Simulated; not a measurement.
**Response to strain in SrCl2**

The reference is SrCl2 in the fluorite structure (space group Fm-3m, No. 225; a = 7.0410 Å). Axes: x, y, z lie along the cube axes.

Strains are applied to the cell and any free atomic positions relax; under biaxial strain the out-of-plane vector relaxes too.

Level of theory: PBE, PAW, 420 eV (spin-orbit coupling left out).

Notes on the quantities. pressure: mean of the normal stresses, compression positive.

```tsv
case	gap character	pressure	shortest interatomic distance	out-of-plane strain
base	–	0.00 GPa	3.049 Å	–
biaxial strain −2.50 %, plane normal [001], relaxed out of plane	indirect, X → Γ	1.36 GPa	3.013 Å	+1.39 %
biaxial strain −2.00 %, plane normal [001], relaxed out of plane	indirect, X → Γ	1.07 GPa	3.020 Å	+1.09 %
biaxial strain −1.50 %, plane normal [001], relaxed out of plane	indirect, X → Γ	0.79 GPa	3.027 Å	+0.81 %
biaxial strain −0.50 %, plane normal [001], relaxed out of plane	indirect, X → Γ	0.26 GPa	3.041 Å	+0.25 %
biaxial strain +0.50 %, plane normal [001], relaxed out of plane	indirect, M → Γ	-0.24 GPa	3.056 Å	-0.25 %
biaxial strain +1.00 %, plane normal [001], relaxed out of plane	indirect, M → Γ	-0.48 GPa	3.064 Å	-0.50 %
biaxial strain +1.50 %, plane normal [001], relaxed out of plane	indirect, M → Γ	-0.71 GPa	3.072 Å	-0.73 %
biaxial strain +2.50 %, plane normal [001], relaxed out of plane	indirect, M → Γ	-1.15 GPa	3.088 Å	-1.16 %
biaxial strain +3.00 %, plane normal [001], relaxed out of plane	indirect, M → Γ	-1.36 GPa	3.097 Å	-1.37 %
```

No phonon test of stability was made. Labels are those of the standard path for the cell's own space group.
